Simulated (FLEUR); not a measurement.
**Worked example: self-consistent single point of NiSi2 (I4mm, 3 atoms in the cell) in FLEUR**

Method: PBE, all-electron FLAPW (FLEUR), scalar-relativistic valence.

This input was run:

Input of the input generator:

```
NiSi2 FLAPW
&input film=f /
0.0000000000 5.0963740396 5.0963740396
5.0963740396 0.0000000000 5.0963740396
5.0963740396 5.0963740396 -0.0000000000
1.0
1.0 1.0 1.0

3
14 0.2500000000 0.2500000000 0.2500000000
14 0.7500000000 0.7500000000 0.7500000000
28 0.0092700000 0.0092700000 -0.0092700000

&comp jspins=1 /
&kpt div1=5 div2=5 div3=5 /
&end /
```

```xml
<?xml version="1.0" encoding="UTF-8" standalone="no"?>
<fleurInput fleurInputVersion="0.39">
   <comment>
      NiSi2 FLAPW                                                                                         
   </comment>
   <calculationSetup>
      <cutoffs Kmax="4.1" Gmax="14.3" GmaxXC="14.3" numbands="0"/>
      <scfLoop itmax="100" minDistance="0.00001" maxIterBroyd="25" imix="Anderson" alpha="0.05" precondParam="0.0" spinf="2.0"/>
      <coreElectrons ctail="T" frcor="F" kcrel="0" coretail_lmax="0"/>
      <xcFunctional name="pbe" relativisticCorrections="F"/>
      <magnetism jspins="1"/>
      <soc l_soc="F" theta="0.0" phi="0.0" spav="F"/>
      <expertModes spex="0" secvar="F"/>
      <geometryOptimization l_f="T" forcealpha="1.0" forcemix="BFGS" epsdisp="0.00001" epsforce="0.00001"/>
      <ldaU l_linMix="F" mixParam="0.05" spinf="1.0"/>
   </calculationSetup>
   <cell>
      <bzIntegration valenceElectrons="24.0" mode="hist" fermiSmearingEnergy="0.00367493">
         <kPointListSelection listName="default-1"/>
         <!-- k-points included here -->
         <xi:include xmlns:xi="http://www.w3.org/2001/XInclude" href="kpts.xml"> </xi:include>
      </bzIntegration>
      <!-- symmetry operations included here -->
      <xi:include xmlns:xi="http://www.w3.org/2001/XInclude" href="sym.xml"> </xi:include>
      <bulkLattice scale="1.0">
         <bravaisMatrix>
            <row-1>    0.0000000000000000     5.0963740395999997     5.0963740395999997</row-1>
            <row-2>    5.0963740395999997     0.0000000000000000     5.0963740395999997</row-2>
            <row-3>    5.0963740395999997     5.0963740395999997     0.0000000000000000</row-3>
         </bravaisMatrix>
      </bulkLattice>
   </cell>
   <atomSpecies>
      <species name="Silicon (Si)" element="Si" atomicNumber="14">
         <mtSphere radius="1.57" gridPoints="555" logIncrement="0.02"/>
         <atomicCutoffs lmax="6" lnonsphr="4"/>
         <electronConfig flipSpins="F">
            <coreConfig>(1s1/2) (2s1/2) (2p1/2) (2p3/2)</coreConfig>
            <valenceConfig>(3s1/2) (3p1/2) (3p3/2)</valenceConfig>
            <stateOccupation state="(3p1/2)" spinUp="0.3333333333333" spinDown="0.3333333333333"/>
            <stateOccupation state="(3p3/2)" spinUp="0.6666666666667" spinDown="0.6666666666667"/>
         </electronConfig>
         <energyParameters s="3" p="3" d="3" f="4"/>
      </species>
      <species name="Nickel (Ni)" element="Ni" atomicNumber="28">
         <mtSphere radius="2.41" gridPoints="849" logIncrement="0.015"/>
         <atomicCutoffs lmax="10" lnonsphr="8"/>
         <electronConfig flipSpins="F">
            <coreConfig>(1s1/2) (2s1/2) (2p1/2) (2p3/2) (3s1/2)</coreConfig>
            <valenceConfig>(3p1/2) (3p3/2) (4s1/2) (3d3/2) (3d5/2)</valenceConfig>
            <stateOccupation state="(3d3/2)" spinUp="1.6" spinDown="1.6"/>
            <stateOccupation state="(3d5/2)" spinUp="2.4" spinDown="2.4"/>
         </electronConfig>
         <energyParameters s="4" p="4" d="3" f="4"/>
         <lo type="SCLO" l="1" n="3" eDeriv="0"/>
      </species>
   </atomSpecies>
   <atomGroups>
      <atomGroup species="Silicon (Si)">
         <relPos label="                   1">1.000/4.000 1.000/4.000 1.000/4.000</relPos>
         <relPos label="                   2">-1.000/4.000 -1.000/4.000 -1.000/4.000</relPos>
         <force calculate="T" relaxXYZ="TTT"/>
      </atomGroup>
      <atomGroup species="Nickel (Ni)">
         <relPos label="                   3">.0092700000 .0092700000 -.0092700000</relPos>
         <force calculate="T" relaxXYZ="TTT"/>
      </atomGroup>
   </atomGroups>
   <output dos="F" band="F" slice="F">
      <checks vchk="F" cdinf="F"/>
      <bandDOS minEnergy="-.5*Htr" maxEnergy="0.5*Htr" sigma="0.015" storeEVData="T"/>
      <vacuumDOS vacdos="F" integ="F" star="F" nstars="0" locx1="0.0" locy1="0.0" locx2="0.0" locy2="0.0" nstm="0" tworkf="0.0"/>
      <unfoldingBand unfoldBand="F" supercellX="1" supercellY="1" supercellZ="1"/>
      <plotting iplot="0" polar="F">
         <plot TwoD="T" vec1="  1.0  0.0  0.0" vec2="  0.0  1.0  0.0" vec3="  0.0  0.0  1.0" zero="  0.0  0.0  0.0" file="plot"/>
      </plotting>
      <chargeDensitySlicing numkpt="0" minEigenval="0.0" maxEigenval="0.0" nnne="0" pallst="F"/>
      <specialOutput eonly="F"/>
      <magneticCircularDichroism mcd="F" energyLo="-10.0" energyUp="0.0"/>
   </output>
  <!-- We include the file relax.xml here to enable relaxations (see documentation) -->
  <xi:include xmlns:xi="http://www.w3.org/2001/XInclude" href="relax.xml"> <xi:fallback/> </xi:include>
</fleurInput>
```

Log, with long lists cut:

```
      Welcome to FLEUR        (www.flapw.de)
      MaX-Release 8.1          (www.max-centre.eu)

 ========== k-point set info ==========
 Selected k-point list: default-1
 k-point list type: mesh
 5 x 5 x 5
 Number of k points: 18

 ------------Calculation Setup---------------------------
           1           2           3           6           9          18
 Number of basis functions:          340
 Iteration:     1   Distance:      14.25292113 me/bohr^3
 Iteration:     2   Distance:      10.25728628 me/bohr^3
 Iteration:     3   Distance:       8.21390130 me/bohr^3
 Iteration:     4   Distance:       8.89573410 me/bohr^3
 Iteration:     5   Distance:      12.85939289 me/bohr^3
 Iteration:     6   Distance:       0.96148682 me/bohr^3
   [... 6 lines left out ...]
 Iteration:    13   Distance:       0.00387230 me/bohr^3
 Iteration:    14   Distance:       0.00113689 me/bohr^3
 Iteration:    15   Distance:       0.00154142 me/bohr^3
 Iteration:    16   Distance:       0.00010845 me/bohr^3
 Iteration:    17   Distance:       0.00000311 me/bohr^3
 Reset of history

 Run finished successfully
 Stop message:
   Structural relaxation: new displacements generated

[file out, last iteration]
             iter=     18
          p o t e n t i a l   g e n e r a t o r
[...]
          integral of pseudo charge density inside the slab=        0.000000   0.000000
     coulomb potential in the interstitial region:
          density-coulomb potential integrals
          total density-coulomb potenti    -3174.6174541764
          density-effective potential integrals for spin  1
          total density-effective poten   -3.3113218037E+03
          charge density-energy density integrals
          total charge density-energy d   -1.0546881334E+02
 Updated energy parameters for spin:           1
  Atom    1 3s branch from -4.52 to  3.64 htr. ; e_l = -0.3235
  Atom    1 3p branch from -2.90 to  4.00 htr. ; e_l = -0.1850
  Atom    1 3d branch from -9.99 to  3.67 htr. ; e_l = -0.0167
  Atom    1 4f branch from -9.99 to  7.61 htr. ; e_l =  0.1448
  Atom    2 4s branch from -3.45 to  1.43 htr. ; e_l =  0.1413
  Atom    2 4p branch from -1.99 to  1.99 htr. ; e_l =  0.2771
  Atom    2 3d branch from -9.99 to  0.36 htr. ; e_l =  0.2636
  Atom    2 4f branch from -9.99 to  3.37 htr. ; e_l =  0.5943
  Atom    2 3p branch from-30.40 to -1.99 htr. ; e_l(l -1.9943
[...]
 fermi energy and band-weighting factors:
at   0.40000   0.40000   0.40000   k-weight:    0.064000
   19 eigenvalues :
   -1.993519   -1.993496   -1.993419   -0.028190    0.069722    0.220052    0.220072    0.267346
    0.270554    0.270738    0.355632    0.355699    0.459661    0.470203    0.471669    0.502462
    0.692279    0.692297    0.715837
   [... 2 blocks of this kind left out ...]

[...]
FERMIE:
          first approx. to ef    (T=0)  :   0.401990 htr   (energy of the highest occ. eigenvalue)
          number of occ. states  (T=0)  :        218
          first approx. to seigv (T=0)  :  -8.079052 htr
          sum of weights of occ. states :  12.048000
          sum of semicore charge        :   0.000000 e
FERHIS:  Fermi-Energy by histogram:
          bandgap                     :   0.006092 htr
          charge neutrality (T=0)     :   0.096000    (zero if the highest occ. eigenvalue is "entirely" occupied)
     EF_NEWTON:  Adjust Fermi-Energy by Newton-Method.
               Number of iterations needed  :   5
               The error in the weight is   :  0.38272E-10
               The error in ef is           : -0.29350E-11 htr
     -->  new fermi energy            :   0.399540 htr
          valence charge              :  24.000000 e
          actual charge blw ef-8kt    :  23.504000 e
          actual charge blw ef+8kt    :  24.000000 e
          number of occ. states       :       225
          sum of the valence weights  :   12.000000
          entropy         :   0.338373 *kb htr/K =   0.00000 htr/K
          sum of val. single particle energies:        -8.1171397922 htr
 Direct bandgap for spin            1 :    6.9325104517056424E-002  Htr
 at k-point            3  with k-vector    0.0000000000000000       0.40000000000000002       0.40000000000000002
          valence density: spin= 1
[...]
     l-like charge
     atom     s        p        d        f        total
 -->  1    0.37279  0.37162  0.04070  0.00166    0.78694
 -->  2    0.59288  6.84808  8.50551  0.02936   15.98118
          total charge for spin  1=   24.000000
          interst. charge =       6.444947
          mt charge=              0.786936   15.981182
          total charge  =   24.000000
          z= 14.     r(1)=  0.242057E-04     dx= 0.020000     m.t.index= 555
               n    l     j    energy       weight
               1.   0.   0.5  -65.0634      2.0000
               2.   0.   0.5   -4.5641      2.0000
               2.   1.   0.5   -2.9646      2.0000
               2.   1.   1.5   -2.9408      4.0000
          atom type    1  (spin 1)
          kinetic energy=  0.285481842539E+03     sum of the eigenvalues= -0.156947322305E+03
          0.03089274  electrons lost from core.
          z= 28.     r(1)=  0.720761E-05     dx= 0.015000     m.t.index= 849
               n    l     j    energy       weight
               1.   0.   0.5 -301.0932      2.0000
               2.   0.   0.5  -35.4429      2.0000
               2.   1.   0.5  -30.8344      2.0000
               2.   1.   1.5  -30.1919      4.0000
               3.   0.   0.5   -3.4491      2.0000
          atom type    2  (spin 1)
          kinetic energy=  0.138656785721E+04     sum of the eigenvalues= -0.862406677306E+03
          0.00028225  electrons lost from core.
          total charge for spin  1=   56.000000
          interst. charge =       6.506512
          mt charge=             10.756035   27.981418
          total charge  =   56.000000
          zc=    56.000000     qfix=    1.000000
     t o t a l  e n e r g y
          sum of eigenvalues =             -1184.4184617079
          density-coulomb potential int    -3174.6174541764
          density-effective potential i    -3311.3218036821
          charge density-ex.-corr.energ     -105.4688133401
          el.-nucl. inter. diff. m.t.        673.8405338183
          Madelung term for atom type:       -25.9298681256
          el.-nucl. inter. diff. m.t.       1830.8031010113
          Madelung term for atom type:        -4.4895820734
 ---->    total energy=                    -2100.9372834827 htr
 ---->    (input%tkb*entropy) TS=              0.0012434975 htr
 ---->    free energy=                     -2100.9385269802 htr
      extrapolation for T->0
 ---->    total electron energy=           -2100.9379052314 htr
 ***** TOTAL FORCES ON ATOMS *****
 TOTAL FORCE FOR ATOM TYPE=  1  X=  2.548   Y=  2.548   Z=  2.548
                       FX_TOT= 0.000000 FY_TOT= 0.000000 FZ_TOT= 0.005391
 TOTAL FORCE FOR ATOM TYPE=  2  X=  0.000   Y=  0.000   Z=  0.094
                       FX_TOT= 0.000000 FY_TOT= 0.000000 FZ_TOT=-0.010616
```

The run converged in 17 iterations. FLEUR gives forces in its relaxation mode, with a further iteration, so its stop message speaks of a relaxation.

The starting cell has typed, rounded lattice constants, without a prior relaxation at this level. Its lattice was rescaled by up to half a per cent. One atom was moved a little off its site on purpose. Spin polarisation is off. Values depend on the basis (sphere radii, cutoffs, local orbitals), which need not be converged. The log's line on a gap gives a spacing of levels on this mesh, which the program prints for metals too.

Cost on one core of a shared machine: roughly 40 s.
